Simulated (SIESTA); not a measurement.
Worked example: self-consistent single point of TlCl (Fm-3m, 2 atoms in the cell) in SIESTA.

Method: LDA PW92, numerical atomic orbitals DZP, PseudoDojo LDA standard norm-conserving potentials (rewritten from UPF to PSML) (SIESTA).

```
CELL_PARAMETERS angstrom
      0.00000     3.21955     3.21955
      3.21955     0.00000     3.21955
      3.21955     3.21955     0.00000
ATOMIC_POSITIONS crystal
  Tl 0.00000 0.00000 0.00000
  Cl 0.50000 0.50000 0.50000
```

Reference input (self-consistent single point, DFT, LDA PW92, numerical atomic orbitals DZP, PseudoDojo LDA standard norm-conserving potentials (rewritten from UPF to PSML)): XC.functional = LDA; XC.authors = PW92; potentials = PseudoDojo LDA standard; PAO.BasisSize = DZP; PAO.EnergyShift = 0.01 Ry; MeshCutoff = 400 Ry; kgrid.MonkhorstPack = 5 5 5; OccupationFunction = FD; ElectronicTemperature = 10 meV; MaxSCFIterations = 150; SCF.Mixer.Method = Broyden; SCF.Mixer.Weight = 0.25. This run's input differs from it in these lines:

```diff
@@ -28,5 +28,5 @@
 %block kgrid.MonkhorstPack
-    5   0   0  0.0
-    0   5   0  0.0
-    0   0   5  0.0
+    3   0   0  0.0
+    0   3   0  0.0
+    0   0   3  0.0
 %endblock kgrid.MonkhorstPack
```

Log, with long lists cut:

```
        iscf     Eharris(eV)        E_KS(eV)     FreeEng(eV)     dDmax    Ef(eV) dHmax(eV)
   scf:    1    -2102.221272    -2097.627806    -2097.627806  0.420794 -2.811681  3.712724
   scf:    2    -2098.075339    -2097.872952    -2097.872952  0.060738 -2.654793  2.168649
   scf:    3    -2098.021222    -2097.960280    -2097.960280  0.063421 -2.621293  0.592657
   scf:    4    -2097.975124    -2097.969375    -2097.969375  0.027469 -2.743491  0.031444
   scf:    5    -2097.969441    -2097.969421    -2097.969421  0.001160 -2.732374  0.008266
   [... 5 lines left out ...]
   scf:   11    -2097.969429    -2097.969429    -2097.969429  0.000031 -2.730217  0.000291
   scf:   12    -2097.969429    -2097.969429    -2097.969429  0.000017 -2.730171  0.000184
   scf:   13    -2097.969429    -2097.969429    -2097.969429  0.000011 -2.730152  0.000119
   scf:   14    -2097.969429    -2097.969429    -2097.969429  0.000005 -2.730138  0.000081
SCF Convergence by DM+H criterion
max |DM_out - DM_in|         :     0.0000050780
max |H_out - H_in|      (eV) :     0.0000812130
SCF cycle converged after 14 iterations

Using DM_out to compute the final energy and forces

siesta: E_KS(eV) =            -2097.9694

siesta: E_KS - E_eggbox =     -2097.9694

siesta: Atomic forces (eV/Ang):
     1    0.000000    0.000000   -0.000000
     2   -0.000000   -0.000000    0.000000
   Tot    0.000000    0.000000   -0.000000
   Max    0.000000
   Res    0.000000    sqrt( Sum f_i^2 / 3N )
   Max    0.000000    constrained

Stress tensor Voigt[x,y,z,yz,xz,xy] (kbar):       41.79       41.79       41.79       -0.00       -0.00       -0.00
(Free)E + p*V (eV/cell)    -2099.7105
Target enthalpy (eV/cell)    -2097.9694

siesta: Program's energy decomposition (eV):
siesta: FreeEng =     -2097.969429

   [... lines left out ...]
siesta: Cell volume =         66.744505 Ang**3
siesta:         -41.79443901        -41.79443901  kBar
   [... lines left out ...]
               3s      3s      3py     3pz     3px     3py     3pz     3px
               3Pdxy   3Pdyz   3Pdz2   3Pdxz   3Pdx2-y2
   2  6.796   1.714   0.105   1.516   1.516   1.516   0.135   0.135   0.135
              0.000   0.000   0.011   0.000   0.011

mulliken: Qtot =       20.000

Mulliken Atomic Populations:
Atom #   charge [q] valence [e]  Species
     1    -0.204262   13.204262  Tl
     2     0.204262    6.795738  Cl
 Total    -0.000000
```

The run converged in 14 iterations. Against the reference run the free energy goes down by 2.1 meV/atom, the pressure goes from -3.68 to -4.18 GPa and the gap on the mesh goes from 2.833 to 3.677 eV.

The cell is the rock-salt form of TlCl, not the CsCl-type phase that is stable at ambient conditions. It comes from a database of computed structures, without a prior relaxation at this level. Spin-orbit coupling is off. Values carry the incompleteness of an atom-centred basis. The Mulliken charges, negative on Tl and positive on Cl, are an artefact of how overlapping orbitals share out the electrons: chemically this is Tl⁺ and Cl⁻. With a pressure of about -4 GPa the cell is away from its equilibrium volume at this level. Another mesh or the band path of this cell gives a smaller gap, so this value is not converged in the mesh.
